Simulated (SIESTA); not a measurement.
# Several settings converged on a (110) slab of InP (cut from a parent of space group no. 216; 8 atoms in the cell)

```xyz
8
Lattice="5.8524 0.0000 0.0000 0.0000 4.1383 0.0000 0.0000 0.0000 20.2074" Properties=species:S:1:pos:R:3 pbc="T T T"
In     0.0000     1.0346     9.0691
In     2.9262     3.1037     7.0000
In     0.0000     1.0346    13.2074
In     2.9262     3.1037    11.1383
P      1.4631     1.0346     7.0000
P      4.3893     3.1037     9.0691
P      1.4631     1.0346    11.1383
P      4.3893     3.1037    13.2074
```

Base method: LDA PW92, numerical atomic orbitals DZP, PseudoDojo LDA standard norm-conserving potentials (rewritten from UPF to PSML) (SIESTA).

Base settings: XC.functional = LDA; XC.authors = PW92; potentials = PseudoDojo LDA standard; PAO.BasisSize = DZP; PAO.EnergyShift = 0.01 Ry; MeshCutoff = 300 Ry; kgrid.MonkhorstPack = 2 3 1; OccupationFunction = FD; ElectronicTemperature = 20 meV; MaxSCFIterations = 150.

Core times come from one kind of shared machine, to one figure; runs under 30 s give none. Their scatter here is as large as any trend, so they don't show how cost grows with the vacuum or the k-point mesh.

**The vacuum**

The mesh stays at the base's, so the ladder's end is converged at best in this setting alone.

Only quantities that move along the ladder and can be compared are tabulated; forces are left out, as grid noise moves with the cell; the gap is left out on so coarse a mesh.

| vacuum between outermost atoms (Å) | free energy less the last step's (meV/atom) | core time / last (rough) |
|---|---|---|
| 3.0 | -162.62 | 1 |
| 4.0 | -41.33 | 1 |
| 5.0 | -12.42 | 1 |
| 6.0 | -1.90 | 0.9 |
| 7.0 | -0.04 | 1 |
| 8.0 | -0.11 | 0.8 |
| 10.0 | -0.01 | 1 |
| 12.0 | 0.00 | 0.9 |
| 14.0 | 0.01 | 1 |
| 17.0 | 0.01 | 1 |
| 20.0 | 0.01 | 0.9 |
| 25.0 | 0.01 | 2 |
| 30.0 | 0.00 | 1 |

Smallest vacuum between outermost atoms (Å) that holds the free energy within 0.5 meV/atom of the last step, with all finer ones: 7.0; the step before is off by 1.9 meV/atom.

**The k-point mesh**

Only quantities that move along the ladder and can be compared are tabulated.

| kgrid.MonkhorstPack | free energy less the last step's (meV/atom) | largest difference of a force vector from the last step's (eV/Å) | core time / last (rough) |
|---|---|---|---|
| 1 2 1 | 163.20 | 0.463 | 0.6 |
| 2 2 1 | 149.51 | 0.192 | 0.5 |
| 2 3 1 | 39.11 | 0.031 | 1 |
| 3 3 1 | 38.75 | 0.061 | 0.7 |
| 3 4 1 | 11.40 | 0.020 | 0.9 |
| 4 5 1 | 3.71 | 0.010 | 0.8 |
| 4 6 1 | 1.30 | 0.006 | 0.7 |
| 5 7 1 | 0.52 | 0.003 | 0.8 |
| 6 8 1 | 0.23 | 0.001 | 0.7 |
| 7 9 1 | 0.12 | 0.001 | 1 |
| 8 11 1 | 0.02 | 0.000 | 1 |
| 9 13 1 | 0.01 | 0.000 | 0.7 |
| 11 15 1 | 0.00 | 0.000 | 1 |

Coarsest kgrid.MonkhorstPack that holds the forces within 0.005 eV/Å of the last step, with all finer ones: 5 7 1; the step before is off by 0.006 eV/Å.

Coarsest kgrid.MonkhorstPack that holds the free energy within 1 meV/atom of the last step, with all finer ones: 5 7 1; the step before is off by 1.3 meV/atom.

Two neighbours can agree and both be off: 2 3 1 and 3 3 1 differ by 0.36 meV/atom in the free energy, yet lie about 39 meV/atom from the last step.

On the base run: the starting cell has typed, rounded lattice constants, without a prior relaxation at this level. The slab is cut from that crystal, and its faces are unrelaxed. Its lattice was rescaled by up to half a per cent. Spin polarisation is off, though cut faces can carry moments; a gap of a slab can lie between surface states. Values carry the incompleteness of an atom-centred basis. In the base run, forces exceed 1 eV/Å.

Left out of this page: 1 run of the series outside the window shown, repeating another row's setting, or not comparable.
